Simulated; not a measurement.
The reference is BAs in the zinc blende structure (space group F-43m, No. 216; a = 4.7826 Å). Axes: x, y, z lie along the cube axes.

The values are results of r2SCAN/PAW, no spin-orbit coupling, earlier PAW set, not measurements.

For the base:

The smallest direct gap is 3.44 eV and the band gap comes out as 1.38 eV.

One thing is altered: a pure shear with ε_yz = ε_zy = 0.0055; the atoms relax in the strained cell.

Task: What happens to the smallest direct gap, stress, band gap and hole mass?

Result: The smallest direct gap drops by 0.13 eV to 3.31 eV; the stress (xx, yy, zz, yz, xz, xy; compression positive) amounts to (-0.01, 0.02, 0.02, -1.74, 0.00, 0.00) GPa; the band gap drops by 0.06 eV to 1.32 eV; the hole mass (principal values) comes out as 0.12, 0.22, 1.7 mₑ (at Γ).

Masses are band curvatures over ±0.01 Å⁻¹ around the edge. No phonon test of stability was made.
